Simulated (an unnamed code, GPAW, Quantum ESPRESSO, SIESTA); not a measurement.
# One structure in several programs: Y₂Ni₂Sn (Immm, 5 atoms in the cell)

Self-consistent single point.

```yaml
crystal:
  lattice:
    - [-2.13574, 2.79784, 4.14642]
    - [2.13574, -2.79784, 4.14642]
    - [2.13574, 2.79784, -4.14642]
  atoms:
    - { symbol: Y, position: [0.70322, 0.20322, 0.50000] }
    - { symbol: Y, position: [0.29678, 0.79678, 0.50000] }
    - { symbol: Ni, position: [0.71180, 0.50000, 0.21180] }
    - { symbol: Ni, position: [0.28820, 0.50000, 0.78820] }
    - { symbol: Sn, position: [0.00000, 0.00000, 0.00000] }
```

Shared settings, as the unnamed code writes them: kpoints.mp_grid.grid = 5 5 5; scf.occupations.method = fermi_dirac; scf.occupations.width = 0.01 Ry. Potentials and cutoffs stand in the table.

| code | model | pressure (GPa) | largest force (eV/Å) | cutoff |
|---|---|---|---|---|
| GPAW | LDA (Perdew-Wang 92), GPAW PAW datasets LDA (gpaw-data 1.0.1) | -6.02 | 0.038 | 850 eV |
| SIESTA | LDA PW92, numerical atomic orbitals DZP, PseudoDojo LDA standard norm-conserving potentials (rewritten from UPF to PSML) | -6.55 | 0.147 | grid 300 Ry |
| unnamed code | LDA (PW92), PAW files made with PBE | -5.89 | 0.051 | 30.9 Ry |
| Quantum ESPRESSO | LDA (PZ), GBRV 1.5 ultrasoft (LDA) pseudopotentials | -6.49 | 0.055 | 50 Ry |

Size of the force on each atom (eV/Å): Sizes of forces hide their directions.

```
code                 Y1     Y2    Ni3    Ni4    Sn5
----------------  -----  -----  -----  -----  -----
GPAW              0.016  0.016  0.038  0.038  0.000
SIESTA            0.027  0.027  0.147  0.147  0.000
unnamed           0.006  0.006  0.051  0.051  0.000
Quantum ESPRESSO  0.003  0.003  0.055  0.055  0.000
```

On the unnamed code's run: spin polarisation is off.

The spread over the programs that give each value: pressure within 0.66 GPa; largest force within 0.109 eV/Å.

SIESTA uses small atom-centred bases, whose incompleteness enters pressures, forces and empty levels differently from a plane-wave cutoff. The unnamed code's pressure is given at a fixed set of plane waves, as the other plane-wave codes print theirs. The same LDA comes in different parametrisations, which differ slightly. In the force vectors, SIESTA (by 0.097) lies more than 0.08 eV/Å from the median of the plane-wave programs.

The starting cell comes from a database of computed structures (which also holds hypothetical and non-ambient phases and stackings), without a prior relaxation at this level.

Left out of this page: Elk and FLEUR (not drawn, or without a comparable value).

Keys are those of the unnamed code.
